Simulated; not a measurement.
Run on IrF₃ (R-3c, 8 atoms in the cell): zone-centre phonon calculation.

Level of theory: LDA (PW92), default PAW files made with PBE (plane waves).

```
CELL_PARAMETERS angstrom
      2.47201     1.42721     4.55790
     -2.47201     1.42721     4.55790
      0.00000    -2.85443     4.55790
ATOMIC_POSITIONS crystal
  Ir 0.00000 0.00000 0.00000
  Ir 0.50000 0.50000 0.50000
  F  0.92087 0.25000 0.57913
  F  0.07913 0.75000 0.42087
  F  0.57913 0.92087 0.25000
  F  0.42087 0.07913 0.75000
  F  0.25000 0.57913 0.92087
  F  0.75000 0.42087 0.07913
```

Reference input (self-consistent single point, DFT, LDA (PW92), plane waves, default PAW files made with PBE): basis.ecutwfc = 420 eV; kpoints.mp_grid.grid = 6 6 6; hamiltonian.xc = lda; hamiltonian.pseudopotentials = {kind: paw} (the program's default PAW files); scf.occupations.method = fixed. This run's input differs from it in these lines:

Input:
```diff
@@ -15,3 +15,3 @@
 basis:
-  ecutwfc: 420.0
+  ecutwfc: 210.0
 kpoints:
@@ -26,6 +26,6 @@
     method: fixed
-output:
-  forces: true
-  eigenvalues: true
-  stress: true
+phonons:
+  method: dfpt
+  dielectric: true
+  rigid_motions: translations
```

Log, with long lists cut:

```
SCF iter   1: F=—  HF=-28026.133322 eV  |F-HF|=—  |Δ(HF+E_count)|=         —  Δρ=2.25e-1  dr2=1.79e1  ethr=1.77e-3  ⟨swp⟩=4.0  Hψ=16038  notcnv=0  defer=542
all-band conjugate gradients solve this SCF's bands
preconditioner: auto → Resta (q_TF=auto, 2.622 Å⁻¹)
SCF iter   2: F=—  HF=-28019.067693 eV  |F-HF|=—  |Δ(HF+E_count)|=    7.07e0  Δρ=6.39e-2  dr2=1.53e0  ethr=1.77e-3  ⟨swp⟩=3.0  Hψ=13518  notcnv=0  defer=370
   [... lines left out ...]
SCF iter   7: F=—  HF=-28018.432171 eV  |F-HF|=—  |Δ(HF+E_count)|=   1.11e-6  Δρ=1.03e-5  dr2=1.17e-7  ethr=5.05e-9  ⟨swp⟩=2.5  Hψ=8022  notcnv=0  defer=349
SCF iter   8: F=—  HF=-28018.432171 eV  |F-HF|=—  |Δ(HF+E_count)|=   3.34e-8  Δρ=2.00e-6  dr2=5.86e-9  ethr=1.54e-10  ⟨swp⟩=2.5  Hψ=7528  notcnv=0  defer=349
SCF iter   9: F=—  HF=-28018.432171 eV  |F-HF|=—  |Δ(HF+E_count)|=  9.39e-10  Δρ=5.70e-7  dr2=3.04e-10  ethr=7.71e-12  ⟨swp⟩=2.7  Hψ=7462  notcnv=0  defer=349
SCF iter  10: F=-28018.432171 eV  HF=-28018.432171 eV  |F-HF|=1.09e-11  |Δ(HF+E_count)|=  4.00e-11  Δρ=1.52e-7  dr2=1.74e-11  ethr=1.00e-12  ⟨swp⟩=11.2  Hψ=25755  notcnv=0
SCF 1 converged in 10 iterations: F = -28018.432171 eV  dr2 = 1.74e-11
DFPT response loops at Γ: preconditioner auto → Resta (q_TF=auto, 2.622 Å⁻¹)  ε∞=7.3 (no band partly filled) …
── the response to a field inside a basis, on 6×6×6 k-points: an SCF that follows is theirs, and a resumed run solves both again ──
Crystal: 8 atoms, lattice volume = 96.484 Å³
Bands: 39, of which v1, the nominal top of the filled ones, is band 38 counted from 1 (37 counted from 0)
k-points: 28 of 216
Initial density: handed on by an earlier stage of this run
Initial wavefunctions: pseudopotential atomic-orbital guess (no wavefunctions were taken with the density)
Eigensolver: Dense (28 Hₖ)
   [... lines left out ...]
Free energy (F): -28018.432171 eV
Fermi energy:    8.695062 eV
   [... lines left out ...]
        221.12      1             0.0005
        221.13      1             0.0004
        238.17      1             0.0000
   [... 15 lines left out ...]
  optical modes at Γ + LO–TO along q̂ = [0.0000, 0.0000, 1.0000]:
      ω (cm⁻¹)  modes    IR ((D/Å)²/amu)
        221.12      2             0.0010
        238.17      1             0.0000
        250.18      1             0.0016
   [... 11 lines left out ...]
```

The run solved two SCFs, which converged in 10 and 7 iterations (17 in all).

Summary of the result:
- Free energy E − TS (on the zero of these files): -28018.4322 eV
- Top of the valence band (on the code's own zero): 8.70 eV
- Gap on the k-point mesh: 1.14 eV
- Zone-centre frequencies (cm⁻¹; negative means imaginary): 0, 0, 0, 221, 221, 238, 250, 267, 267, 306, 306, 357, 453, 466, 466, 552, 552, 558, 723, 732, 732, 735, 747, 747
- ε∞ at this k-point mesh, which may be far from converged in small-gap cells (xx, yy, zz): 6.91, 6.91, 7.42
- Born charges at this mesh (mean of the diagonal, e): Ir 2.76, Ir 2.76, F -0.92, F -0.92, F -0.92, F -0.92, F -0.92, F -0.92

The starting cell comes from a database of computed structures (which also holds hypothetical and non-ambient phases and stackings), without a prior relaxation at this level. Its lattice was rescaled by up to half a per cent. Spin-orbit coupling is off. The cutoff is half the one recommended for these files (420 eV), so the total energy, the gap, the frequencies and the response are not converged with it: at 420 eV the same cell gives -28082.54 eV and a gap of 1.03 eV. These differences aren't the cutoff's alone, since the phonon run also evaluates exchange–correlation on a finer grid (60×60×60 points), which the 420 eV run does not. The run itself puts the error of its response solution at about 0.2 in ε∞ and 0.3 e in the Born charges. The frequencies listed for the zone centre hold no LO-TO term.

Cost on one core of a shared machine: roughly 7 min.
